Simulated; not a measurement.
## InP, response to strain

Start from InP in the zinc blende structure (space group F-43m, No. 216; a = 5.9595 Å). Axes: x, y, z lie along the cube axes.

Strains are applied to the cell and any free atomic positions relax.

Method: PBE (PAW, no SOC).

Notes on the quantities. energy relative to the base: free energy F.

| uniaxial strain ε_zz (%) | energy relative to the base (meV/atom) |
|---|---|
| -3 | 6.6 |
| -2.5 | 4.6 |
| -2 | 2.9 |
| -1.5 | 1.6 |
| -1 | 0.7 |
| -0.5 | ? |
| 0 | 0.0 |

Task: Fit ΔE = Aε² + Bε³ (ε in %) to the rows shown and predict the withheld row.

Result: Least squares on the printed values gives A = 0.706 and B = -0.0097 meV/atom (largest residual 0.0 meV/atom); this predicts 0.2 meV/atom, and the run gives 0.2 meV/atom, in agreement.

Stability against distortions was not tested.
